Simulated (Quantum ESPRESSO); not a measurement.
Output of a Quantum ESPRESSO run (abridged):

```
     Message from routine setup:
     using ibrav=0 with symmetry is DISCOURAGED, use correct ibrav instead
     G-vector sticks info
     --------------------
     sticks:   dense  smooth     PW     G-vecs:    dense   smooth      PW
     Sum        2333    1863    527               171937   122961   18485

     bravais-lattice index     =            0
     lattice parameter (alat)  =      12.9070  a.u.
     unit-cell volume          =    2574.7283 (a.u.)^3
     number of atoms/cell      =           26
     number of atomic types    =            3
     number of electrons       =       212.00
     number of Kohn-Sham states=          127
     kinetic-energy cutoff     =      50.0000  Ry
     charge density cutoff     =     250.0000  Ry
     scf convergence threshold =      1.0E-11
     mixing beta               =       0.4000
     number of iterations used =            8  plain     mixing
     Exchange-correlation= SLA  PZ   NOGX NOGC
                           (   1   1   0   0   0   0   0)

     crystal axes: (cart. coord. in units of alat)
               a(1) = (   0.924959  -0.380068   0.000000 )
               a(2) = (   0.924959   0.380068   0.000000 )
               a(3) = (  -0.287898   0.000000   1.703095 )

     reciprocal axes: (cart. coord. in units 2 pi/alat)
               b(1) = (  0.540565 -1.315554  0.091379 )
               b(2) = (  0.540565  1.315554  0.091379 )
               b(3) = ( -0.000000  0.000000  0.587166 )

     ./zn_lda_v1.uspp.F.UPF
     Pseudo is Ultrasoft, Zval = 20.0
     Using radial grid of  943 points,  6 beta functions with:
     Q(r) pseudized with  8 coefficients,  rinner =    1.100   1.100   1.100
                                                       1.100   1.100

     ./te_lda_v1.uspp.F.UPF
     Pseudo is Ultrasoft + core correction, Zval =  6.0
     Using radial grid of  891 points,  5 beta functions with:
   [... lines left out ...]
   [... 15 lines left out ...]
        22        O      tau(  22) = (  0.9910000  0.7825000  0.3593300  )
        23        O      tau(  23) = (  0.8311200  0.0055000  0.1451600  )
        24        O      tau(  24) = (  0.1688800  0.9945000  0.8548400  )
        25        O      tau(  25) = (  0.9945000  0.1688800  0.3548400  )
        26        O      tau(  26) = (  0.0055000  0.8311200  0.6451600  )

     number of k points=     6  Gaussian smearing, width (Ry)=  0.0007
                       cart. coord. in units 2pi/alat
        k(    1) = (   0.1801883   0.0000000   0.1772513), wk =   0.2222222
        k(    2) = (   0.1801883   0.0000000  -0.1163318), wk =   0.2222222
        k(    3) = (  -0.1801883  -0.8770360   0.1163318), wk =   0.4444444
        k(    4) = (  -0.1801883  -0.8770360  -0.1772513), wk =   0.4444444
        k(    5) = (  -0.0000000  -0.4385180   0.1467916), wk =   0.4444444
        k(    6) = (  -0.5405648   0.0000000   0.0554123), wk =   0.2222222

     Dense  grid:   171937 G-vectors     FFT dimensions: (  72,  72, 120)

     Smooth grid:   122961 G-vectors     FFT dimensions: (  60,  60, 108)

     Initial potential from superposition of free atoms

     starting charge     211.9984, renormalised to     212.0000
     Self-consistent Calculation

     iteration #  1     ecut=    50.00 Ry     beta= 0.40
     Davidson diagonalization with overlap

---- Real-time Memory Report at c_bands before calling an iterative solver
           614 MiB given to the printing process from OS
           400 MiB allocation reported by mallinfo(arena+hblkhd)
------------------
     ethr =  1.00E-02,  avg # of iterations =  2.0

     total energy              =   -2518.06808889 Ry
     estimated scf accuracy    <       8.00321402 Ry

     iteration #  2     ecut=    50.00 Ry     beta= 0.40
     Davidson diagonalization with overlap

---- Real-time Memory Report at c_bands before calling an iterative solver
           932 MiB given to the printing process from OS
           433 MiB allocation reported by mallinfo(arena+hblkhd)
------------------
     ethr =  3.78E-03,  avg # of iterations =  2.0

     total energy              =   -2520.24904518 Ry
     estimated scf accuracy    <       1.02809976 Ry

     iteration #  3     ecut=    50.00 Ry     beta= 0.40
   [... lines left out ...]
------------------
     ethr =  4.85E-04,  avg # of iterations =  2.0

     total energy              =   -2520.36656051 Ry
     estimated scf accuracy    <       0.07473401 Ry

   [... 10 blocks of this kind left out ...]

     iteration # 14     ecut=    50.00 Ry     beta= 0.40
     Davidson diagonalization with overlap

---- Real-time Memory Report at c_bands before calling an iterative solver
           960 MiB given to the printing process from OS
           463 MiB allocation reported by mallinfo(arena+hblkhd)
------------------
     ethr =  1.00E-13,  avg # of iterations =  2.0

     total energy              =   -2520.37252497 Ry
     estimated scf accuracy    <          2.8E-11 Ry

     iteration # 15     ecut=    50.00 Ry     beta= 0.40
     Davidson diagonalization with overlap

---- Real-time Memory Report at c_bands before calling an iterative solver
           960 MiB given to the printing process from OS
           463 MiB allocation reported by mallinfo(arena+hblkhd)
------------------
     ethr =  1.00E-13,  avg # of iterations =  1.0
     End of self-consistent calculation

          k = 0.1802 0.0000 0.1773 ( 15379 PWs)   bands (ev):

  -116.6510-116.6510-116.6509-116.6509 -71.3382 -71.3381 -71.3381 -71.3380
   -71.3125 -71.3124 -71.3123 -71.3122 -71.2830 -71.2830 -71.2830 -71.2830
   -13.9891 -13.7852 -13.4014 -12.9762 -12.6972 -12.3140 -11.7375 -11.5942
   -11.5644 -11.5364 -11.4599 -11.2496 -11.1810 -11.1204 -11.0871 -10.8659
    -5.1343  -4.9135  -4.5918  -3.9435  -3.6027  -3.5015  -1.2558  -0.6175
    -0.4316  -0.2359  -0.1831  -0.0922  -0.0805   0.1514   0.1544   0.2488
     0.3286   0.5329   0.5467   0.6449   0.6553   0.6683   0.8012   0.9877
     1.1059   1.1320   1.1792   1.2273   1.3234   1.3258   1.4097   1.4718
     1.5322   1.5423   1.5953   1.6814   1.8173   1.8683   1.9281   2.1239
     2.3068   2.3693   2.3734   2.4528   2.4935   2.6366   2.9453   2.9485
     3.1035   3.3285   3.3709   3.5461   3.6479   3.7493   3.9682   4.0171
     4.0499   4.2991   4.3533   4.3898   4.3948   4.5605   4.6749   4.7436
     4.7652   4.8039   4.9429   4.9566   5.0076   5.1687   5.1794   5.2516
     5.2841   5.4020   9.0762   9.3489   9.4865   9.6510   9.6719   9.8047
    10.2590  10.4759  10.5496  10.8451  10.8928  11.0552  11.3102  11.4818
    11.7048  11.7191  12.3974  12.7152  12.9941  13.0064  13.1002

     occupation numbers
     1.0000   1.0000   1.0000   1.0000   1.0000   1.0000   1.0000   1.0000
     1.0000   1.0000   1.0000   1.0000   1.0000   1.0000   1.0000   1.0000
     1.0000   1.0000   1.0000   1.0000   1.0000   1.0000   1.0000   1.0000
     1.0000   1.0000   1.0000   1.0000   1.0000   1.0000   1.0000   1.0000
     1.0000   1.0000   1.0000   1.0000   1.0000   1.0000   1.0000   1.0000
     1.0000   1.0000   1.0000   1.0000   1.0000   1.0000   1.0000   1.0000
     1.0000   1.0000   1.0000   1.0000   1.0000   1.0000   1.0000   1.0000
     1.0000   1.0000   1.0000   1.0000   1.0000   1.0000   1.0000   1.0000
     1.0000   1.0000   1.0000   1.0000   1.0000   1.0000   1.0000   1.0000
     1.0000   1.0000   1.0000   1.0000   1.0000   1.0000   1.0000   1.0000
     1.0000   1.0000   1.0000   1.0000   1.0000   1.0000   1.0000   1.0000
   [... lines left out ...]
     the Fermi energy is     7.4442 ev
!    total energy              =   -2520.37252497 Ry
   [... lines left out ...]

     convergence has been achieved in  15 iterations

     Forces acting on atoms (cartesian axes, Ry/au):

     atom    1 type  1   force =     0.00047291   -0.00102843    0.00195768
     atom    2 type  1   force =    -0.00047291    0.00102843   -0.00195768
     atom    3 type  1   force =    -0.00047291   -0.00102843   -0.00195768
     atom    4 type  1   force =     0.00047291    0.00102843    0.00195768
     atom    5 type  2   force =     0.00000000    0.07518887    0.00000000
     atom    6 type  2   force =     0.00000000   -0.07518887    0.00000000
   [... 15 lines left out ...]
     atom   22 type  3   force =    -0.00694819   -0.04090965   -0.01132317
     atom   23 type  3   force =    -0.03778115    0.04081218   -0.05243590
     atom   24 type  3   force =     0.03778115   -0.04081218    0.05243590
     atom   25 type  3   force =     0.03778115    0.04081218    0.05243590
     atom   26 type  3   force =    -0.03778115   -0.04081218   -0.05243590

     Total force =     0.336874     Total SCF correction =     0.000003

          total   stress  (Ry/bohr**3)                   (kbar)     P=       40.57
   0.00020527   0.00000000   0.00006911           30.20        0.00       10.17
   0.00000000   0.00030026  -0.00000000            0.00       44.17       -0.00
   0.00006911   0.00000000   0.00032177           10.17        0.00       47.33

   JOB DONE.
```

Problem. Reconstruct the input of this run.

Solution. Other spellings and defaults could give the same log, and not every line can be read from it: the positions of atoms 1 to 21, for instance, are among the lines left out above. The input that was run (DFT, LDA (PZ), plane waves, GBRV 1.5 ultrasoft (LDA) pseudopotentials):

```fortran
&CONTROL
   calculation = 'scf'
   prefix = 'zn2te3o8'
   outdir = './tmp'
   pseudo_dir = './'
   verbosity = 'high'
   tprnfor = .true.
   tstress = .true.
/
&SYSTEM
   ibrav = 0
   nat = 26
   ntyp = 3
   ecutwfc = 50
   ecutrho = 250
   occupations = 'smearing'
   smearing = 'gaussian'
   degauss = 0.000734986
/
&ELECTRONS
   conv_thr = 1.0e-11
   mixing_beta = 0.4
/
ATOMIC_SPECIES
Zn    65.3800  zn_lda_v1.uspp.F.UPF
Te   127.6000  te_lda_v1.uspp.F.UPF
O     15.9990  o_lda_v1.2.uspp.F.UPF
CELL_PARAMETERS {angstrom}
   6.317565000    -2.595905000     0.000000000
   6.317565000     2.595905000     0.000000000
  -1.966374000     0.000000000    11.632319000
ATOMIC_POSITIONS {crystal}
Zn    0.552200000    0.991840000    0.157380000
Zn    0.447800000    0.008160000    0.842620000
Zn    0.008160000    0.447800000    0.342620000
Zn    0.991840000    0.552200000    0.657380000
Te    0.862690000    0.137310000    0.750000000
Te    0.137310000    0.862690000    0.250000000
Te    0.660110000    0.067990000    0.447390000
Te    0.339890000    0.932010000    0.552610000
Te    0.932010000    0.339890000    0.052610000
Te    0.067990000    0.660110000    0.947390000
O     0.754630000    0.715470000    0.962320000
O     0.245370000    0.284530000    0.037680000
O     0.284530000    0.245370000    0.537680000
O     0.715470000    0.754630000    0.462320000
O     0.191730000    0.416610000    0.814010000
O     0.808270000    0.583390000    0.185990000
O     0.583390000    0.808270000    0.685990000
O     0.416610000    0.191730000    0.314010000
O     0.782500000    0.991000000    0.859330000
O     0.217500000    0.009000000    0.140670000
O     0.009000000    0.217500000    0.640670000
O     0.991000000    0.782500000    0.359330000
O     0.831120000    0.005500000    0.145160000
O     0.168880000    0.994500000    0.854840000
O     0.994500000    0.168880000    0.354840000
O     0.005500000    0.831120000    0.645160000
K_POINTS {automatic}
3 3 2  1 1 1
```

The starting cell comes from a database of computed structures (which also holds hypothetical and non-ambient phases and stackings), without a prior relaxation at this level. The pressure of about 4 GPa is that of unrelaxed atoms, so it doesn't show by itself whether the cell is away from its equilibrium volume at this level. Forces in this geometry exceed 1 eV/Å.
